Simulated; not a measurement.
Short convergence ladders for a (001) slab of MgBr2 (cut from a parent of space group no. 164; 6 atoms in the cell)

```
CELL_PARAMETERS angstrom
      3.83818     0.00000     0.00000
     -1.91909     3.32396     0.00000
      0.00000     0.00000    23.34439
ATOMIC_POSITIONS crystal
  Mg 0.00000 0.00000 0.36357
  Br 0.33333 0.66667 0.42728
  Br 0.66667 0.33333 0.29986
  Mg 0.00000 0.00000 0.63643
  Br 0.33333 0.66667 0.70014
  Br 0.66667 0.33333 0.57272
```

Base method: LDA (PW92), default PAW files made with PBE (plane waves).

Base settings: basis.ecutwfc = 420 eV; kpoints.mp_grid.grid = 7 7 1; hamiltonian.xc = lda; hamiltonian.pseudopotentials = {kind: paw} (the program's default PAW files); scf.occupations.method = fermi_dirac; scf.occupations.width = 0.05 eV.

The count of work is k-points × plane waves × bands × iterations; it is no time. 

**The k-point mesh**

Only quantities that move along the ladder and can be compared are tabulated.

| kpoints.mp_grid.grid | free energy less the last step's (meV/atom) | largest difference of a force vector from the last step's (eV/Å) | gap on the mesh (eV) | count of work / last |
|---|---|---|---|---|
| 2 2 1 | 251.04 | 0.228 | 4.344 | 0.050 |
| 3 3 1 | 32.20 | 0.033 | 4.418 | 0.064 |
| 4 4 1 | 4.94 | 0.007 | 4.433 | 0.10 |
| 5 5 1 | 0.88 | 0.002 | 4.436 | 0.12 |
| 6 6 1 | 0.17 | 0.000 | 4.437 | 0.17 |
| 7 7 1 | 0.04 | 0.000 | 4.437 | 0.17 |
| 9 9 1 | 0.00 | 0.000 | 4.437 | 0.30 |
| 10 10 1 | 0.00 | 0.000 | 4.437 | 0.35 |
| 12 12 1 | 0.00 | 0.000 | 4.437 | 0.47 |
| 14 14 1 | 0.00 | 0.000 | 4.437 | 0.60 |
| 16 16 1 | 0.00 | 0.000 | 4.437 | 0.75 |
| 19 19 1 | 0.00 | 0.000 | 4.437 | 1.0 |

Coarsest kpoints.mp_grid.grid that holds the forces within 0.01 eV/Å of the last step, with all finer ones: 4 4 1, at 0.10 of the last step's count of work; the step before is off by 0.033 eV/Å.

Coarsest kpoints.mp_grid.grid that holds the free energy within 0.5 meV/atom of the last step, with all finer ones: 6 6 1, at 0.17 of the last step's count of work; the step before is off by 0.88 meV/atom.

**The depth of the slab**

On a (001) slab of MgBr2 (cut from a parent of space group no. 164; 3 atoms in the cell), and deeper slabs.

The mesh stays at the base's, so the ladder's end is converged at best in this setting alone.

Only quantities that move along the ladder and can be compared are tabulated.

| atoms | gap on the mesh (eV) | count of work / last |
|---|---|---|
| 3 | 4.658 | 0.085 |
| 6 | 4.437 | 0.19 |
| 9 | 4.343 | 0.42 |
| 12 | 4.261 | 0.68 |
| 15 | 4.210 | 1.0 |

Smallest size that holds the gap on the mesh within 0.1 eV: not settled: the last two steps still differ by 0.052 eV, over half the tolerance, so the ladder does not show it.

On the base run: the starting cell comes from a database of computed structures (which also holds hypothetical and non-ambient phases and stackings), without a prior relaxation at this level. The slab is cut from that crystal, and its faces are unrelaxed. Its lattice was rescaled by up to half a per cent. Spin polarisation is off, though cut faces can carry moments; a gap of a slab can lie between surface states.

Keys are those of the program.
